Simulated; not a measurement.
## ScAl3 under a change: x(B) = 0.5, 8 atoms, Pmm2

Consider ScAl₃ in the Cu3Au type structure (space group Pm-3m, No. 221; a = 4.086 Å).

The other end (x = 1) is ScB$_{3}$ in the Cu3Au type structure (space group Pm-3m, No. 221; a hypothetical phase, not in the database extracts checked): 9.16 Å³/atom, gap zero; this end may not be an ambient phase.

One thing is altered: B replaces 50.0 % of the Al, ordered in a cell of 8 atoms (starting symmetry Pmm2) and fully relaxed.

Calculations: r2SCAN, PAW, 500 eV (without spin-orbit coupling). Γ-centred 13×8×9 mesh, Fermi–Dirac width 0.05 eV, for the changed cell.

- Volume per atom: 13.71 Å³ (base 17.05 Å³)
- Band gap: zero (base zero)
- Mixing energy: -0.22 eV/atom (to 0.01 eV only: unlike meshes or grids) (against an end that may be hypothetical)
- Deviation of the volume from the linear (Vegard-type) interpolation: +4.6 %

In the mixed cell the atoms moved far from their Cu3Au-type sites on relaxation, and B atoms paired up at 1.77 Å. The mixing energy and the volume deviation include this rebuilding, so they are not those of a simple substitution on the Cu3Au lattice.

Each cell is one ordered arrangement of few atoms, which overstates ordering effects compared with a random alloy. Stability against distortions was not tested. All final runs are without spin polarisation. Sc2Al3B3 has a high density of states at the Fermi level and may be magnetic at this level.
